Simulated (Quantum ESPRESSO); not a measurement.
Output of a Quantum ESPRESSO run (abridged):

```
     G-vector sticks info
     --------------------
     sticks:   dense  smooth     PW     G-vecs:    dense   smooth      PW
     Sum        1069    1069    305                99433    99433   15419

     bravais-lattice index     =            0
     lattice parameter (alat)  =       8.1742  a.u.
     unit-cell volume          =    2081.9574 (a.u.)^3
     number of atoms/cell      =            4
     number of atomic types    =            2
     number of electrons       =        32.00
     number of Kohn-Sham states=           20
     kinetic-energy cutoff     =      50.0000  Ry
     charge density cutoff     =     200.0000  Ry
     scf convergence threshold =      1.0E-08
     mixing beta               =       0.3000
     number of iterations used =            8  local-TF  mixing
     Exchange-correlation= PBE
                           (   1   4   3   4   0   0   0)

     crystal axes: (cart. coord. in units of alat)
               a(1) = (   1.000000   0.000000   0.000000 )
               a(2) = (   0.000000   1.000000   0.000000 )
               a(3) = (   0.000000   0.000000   3.811800 )

     reciprocal axes: (cart. coord. in units 2 pi/alat)
               b(1) = (  1.000000  0.000000  0.000000 )
               b(2) = (  0.000000  1.000000  0.000000 )
               b(3) = (  0.000000  0.000000  0.262343 )

     ./Cs.upf
     Pseudo is Norm-conserving + core correction, Zval =  9.0
     Using radial grid of 2414 points,  8 beta functions with:

     ./Br.upf
     Pseudo is Norm-conserving + core correction, Zval =  7.0
     Using radial grid of 1098 points,  6 beta functions with:

     atomic species   valence    mass     pseudopotential
     Cs                9.00   132.90550     Cs( 1.00)
     Br                7.00    79.90400     Br( 1.00)

     No symmetry found

   Cartesian axes

     site n.     atom                  positions (alat units)
         1        Cs     tau(   1) = (  -0.0057620   0.0152300   1.6627493  )
         2        Cs     tau(   2) = (   0.0045080  -0.0032670   2.6590853  )
         3        Br     tau(   3) = (   0.5097910   0.4862260   1.1578877  )
         4        Br     tau(   4) = (   0.4914630   0.5018110   2.1438785  )

     number of k points=    20  Methfessel-Paxton smearing, width (Ry)=  0.0147
                       cart. coord. in units 2pi/alat
        k(    1) = (   0.0000000   0.0000000   0.0000000), wk =   0.0555556
        k(    2) = (   0.0000000   0.1666667   0.0000000), wk =   0.1111111
        k(    3) = (   0.0000000   0.3333333   0.0000000), wk =   0.1111111
   [... 17 lines left out ...]

     Dense  grid:    99433 G-vectors     FFT dimensions: (  40,  40, 144)

     Initial potential from superposition of free atoms

     starting charge      31.9237, renormalised to      32.0000

     negative rho (up, down):  3.909E-05 0.000E+00

     Self-consistent Calculation

     iteration #  1     ecut=    50.00 Ry     beta= 0.30
     Davidson diagonalization with overlap
     ethr =  1.00E-02,  avg # of iterations =  5.7

     total energy              =    -156.93787118 Ry
     estimated scf accuracy    <       0.41467255 Ry

     iteration #  2     ecut=    50.00 Ry     beta= 0.30
     Davidson diagonalization with overlap
     ethr =  1.30E-03,  avg # of iterations =  1.0

     negative rho (up, down):  3.477E-04 0.000E+00

     total energy              =    -156.82616255 Ry
     estimated scf accuracy    <       0.35703157 Ry

     iteration #  3     ecut=    50.00 Ry     beta= 0.30
     Davidson diagonalization with overlap
     ethr =  1.12E-03,  avg # of iterations =  5.0

     negative rho (up, down):  1.973E-03 0.000E+00

     total energy              =    -156.84514983 Ry
     estimated scf accuracy    <       0.16751756 Ry

   [... 20 blocks of this kind left out ...]

     iteration # 24     ecut=    50.00 Ry     beta= 0.30
     Davidson diagonalization with overlap
     ethr =  9.36E-10,  avg # of iterations =  1.1

     total energy              =    -156.81133193 Ry
     estimated scf accuracy    <       0.00000002 Ry

     iteration # 25     ecut=    50.00 Ry     beta= 0.30
     Davidson diagonalization with overlap
     ethr =  6.31E-11,  avg # of iterations =  4.5

     End of self-consistent calculation

          k = 0.0000 0.0000 0.0000 ( 12387 PWs)   bands (ev):

   -23.3487 -20.3130 -14.4739 -11.6583 -10.1077  -9.9109  -9.9108  -7.1091
    -6.9080  -6.9080  -2.9283  -2.2051  -2.2050   0.0116   0.5045   0.6908
     0.6912   2.0742   2.3236   3.7311

          k = 0.0000 0.1667 0.0000 ( 12419 PWs)   bands (ev):

   -23.3385 -20.3016 -14.4626 -11.6454 -10.1120 -10.0436  -9.8960  -7.1222
    -7.0458  -6.8867  -2.8112  -2.4499  -2.2061   0.1199   0.4351   0.7015
     0.7156   2.3027   2.6490   3.6948

   [... 18 blocks of this kind left out ...]

     the Fermi energy is     0.7471 ev

!    total energy              =    -156.81133193 Ry
     estimated scf accuracy    <          9.6E-09 Ry
     smearing contrib. (-TS)   =      -0.00024247 Ry
     internal energy E=F+TS    =    -156.81108946 Ry

     The total energy is F=E-TS. E is the sum of the following terms:
     one-electron contribution =    -248.83470027 Ry
     hartree contribution      =     131.61584136 Ry
     xc contribution           =     -48.31591524 Ry
     ewald contribution        =       8.72368469 Ry

     convergence has been achieved in  25 iterations

     Forces acting on atoms (cartesian axes, Ry/au):

     atom    1 type  1   force =     0.00041395   -0.00254834   -0.04009061
     atom    2 type  1   force =    -0.00044628    0.00009402   -0.01905605
     atom    3 type  2   force =    -0.00082147    0.00140610    0.02077204
     atom    4 type  2   force =     0.00085380    0.00104821    0.03837462

     Total force =     0.062336     Total SCF correction =     0.000174

          total   stress  (Ry/bohr**3)                   (kbar)     P=       -0.27
   0.00003119  -0.00000056   0.00000149            4.59       -0.08        0.22
  -0.00000056   0.00003087  -0.00000044           -0.08        4.54       -0.06
   0.00000149  -0.00000044  -0.00006763            0.22       -0.06       -9.95

   JOB DONE.
```

### Question
Reconstruct the input of this run.

### Answer
Other spellings and defaults could give the same log, and not every line can be read from it. The input that was run (DFT, PBE, plane waves, PseudoDojo standard norm-conserving (PBE) pseudopotentials):

```fortran
&control
  calculation = 'scf'
  outdir = './tmp/'
  pseudo_dir = './'
  tprnfor = .true.
  tstress = .true.
/
&system
  ibrav = 0
  nat = 4
  ntyp = 2
  ecutwfc = 50
  occupations = 'smearing'
  smearing = 'mp'
  degauss = 0.0147
/
&electrons
  conv_thr = 1e-8
  mixing_beta = 0.3
  mixing_mode = 'local-TF'
/
ATOMIC_SPECIES
Cs   132.9055  Cs.upf
Br    79.9040  Br.upf
CELL_PARAMETERS angstrom
   4.32562000     0.00000000     0.00000000
   0.00000000     4.32562000     0.00000000
   0.00000000     0.00000000    16.48840000
ATOMIC_POSITIONS crystal
Cs   -0.00576200    0.01523000    0.43621100
Cs    0.00450800   -0.00326700    0.69759300
Br    0.50979100    0.48622600    0.30376400
Br    0.49146300    0.50181100    0.56243200
K_POINTS automatic
6 6 1  0 0 0
```

The starting cell comes from a database of computed structures (which also holds hypothetical and non-ambient phases and stackings), without a prior relaxation at this level. The slab is cut from that crystal, and its faces are unrelaxed. Its atoms were displaced at random. Spin polarisation is off, though cut faces can carry moments; the slab shows no gap. The two faces of this cut differ, and no dipole correction was used. Forces in this geometry exceed 1 eV/Å.
